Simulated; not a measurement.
# ZnS: response to strain

The reference is ZnS in the zinc blende structure (space group F-43m, No. 216; a = 5.3566 Å). Axes: x, y, z lie along the cube axes.

Strains are applied to the cell and any free atomic positions relax; under biaxial strain the out-of-plane vector relaxes too.

All numbers come from PBEsol, spin-orbit coupling left out.

Notes on the quantities. energy relative to the base: free energy F.

| biaxial strain, plane normal [111], relaxed out of plane (%) | energy relative to the base (meV/atom) |
|---|---|
| 0 | 0.0 |
| 0.42 | 0.3 |
| 0.83 | 1.3 |
| 1.25 | 3.0 |
| 1.67 | ? |
| 2.08 | 8.0 |
| 2.5 | 11.5 |

Fit ΔE = Aε² + Bε³ (ε in %) to the rows shown and predict the withheld row.

Least squares on the printed values gives A = 1.95 and B = -0.043 meV/atom (largest residual 0.0 meV/atom); this predicts 5.2 meV/atom, and the run gives 5.2 meV/atom, in agreement.

No phonon test of stability was made.
